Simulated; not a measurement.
Strongest site found for N on several surfaces, against ½ N2(g).

Host crystals: fcc Rh, bcc W and hexagonal WC, all metallic.

Level of theory: PBE (plane waves to 420 eV, PAW).

Counted are starts at which the adsorbate stayed whole and on top. Thin slabs; no dispersion, zero-point or thermal terms; negative values mean binding.

| surface, area an adsorbate | bonded to | E_ads (eV) | shortest bond to the host (Å) |
|---|---|---|---|
| fcc Rh (111), 25 Å² | 3 Rh | [?] | 1.90 |
| hexagonal WC (0001) (W on top), 15 Å² | 3 W | -1.70 | 1.95 |
| fcc Rh (111), 6 Å² | 3 Rh | [?] | 1.96 |
| bcc W (110), 14 Å² | 3 W | -1.62 | 1.95 |
| fcc Rh (111), 13 Å² | 3 Rh | 0.20 | 1.85 |
| hexagonal WC (0001) (W on top), 30 Å² | 3 W | -1.94 | 2.02 |

Problem. Some entries are withheld; supply them.

Solution. 
- fcc Rh (111), 25 Å², E_ads (eV): -0.23
- fcc Rh (111), 6 Å², E_ads (eV): 1.11
